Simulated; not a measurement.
BaAl4 (I4/mmm, No. 139): properties by level of theory

```tsv
level (code)	lattice constant a (Å)	lattice parameter c (Å)
PBE+SOC	4.569	11.327
PBEsol	4.514	11.243
PBE-D4	4.512	11.233
PBEsol-D3(BJ)	4.445	11.142
rVV10	4.578	11.324
```

The program's density-functional and Hartree–Fock values are scalar-relativistic unless marked +SOC, with PAW data made under PBE.

The computed numbers hold no vibrational or temperature effects.

The program is an electronic-structure code.
